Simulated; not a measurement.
**Worked sum: surface energy of the Ga(010) slab, the mean of its two faces**

This concerns the surface energy of the Ga(010) slab, the mean of its two faces. Reaction: 32 Ga (Cmce) → cell A.

A: a slab of Ga (Cmce) cut along (010), 32 atoms, square cell of 4.58 Å (21.0 Å²), symmetry Pbcm within 0.02 Å, 29.3 Å thick under 16 Å of vacuum, in-plane vectors held at the crystal's; planes from bottom to top: Ga2 × 16; all atoms within 0.5 Å of the crystal's sites, in a cell too small to show a reconstruction; spin state with PBE: run without spin.

Method: PAW, neutral cells at 0 K with nuclei at rest, on structures from PBE. The program runs with its default PAW set. Other levels take these structures. The lattices are those relaxed with PBE, so at other levels the solids can be strained, which adds to the spread. Larger cells are relaxed from a start prepared with the learned potential CHGNet, on a coarser mesh till forces fall under 0.03 eV/Å, which some starts already meet. A dispersion term (D3(BJ), or D4 for r2SCAN) was computed beside these levels and is taken off wherever the name lacks it.

Total energies of the cells in eV, at zero smearing width. They compare only within one column; the weights balance every element.

| cell | atoms | weight | PBE | r2SCAN+D4 |
|---|---|---|---|---|
| A: Ga(010) slab | 32 | +1 | -121054.22641 | -121289.78205 |
| Ga (Cmce) | 4 | −8 | -15132.07237 | -15161.60937 |

PBE: (-121054.22641) − 8 × (-15132.07237) = 2.3526 eV; dividing by 2 × 20.998 Å² and converting at 16.022 J/m² per eV/Å² gives 0.90 J/m².

r2SCAN+D4: (-121289.78205) − 8 × (-15161.60937) = 3.0929 eV; dividing by 2 × 20.998 Å² and converting at 16.022 J/m² per eV/Å² gives 1.18 J/m².
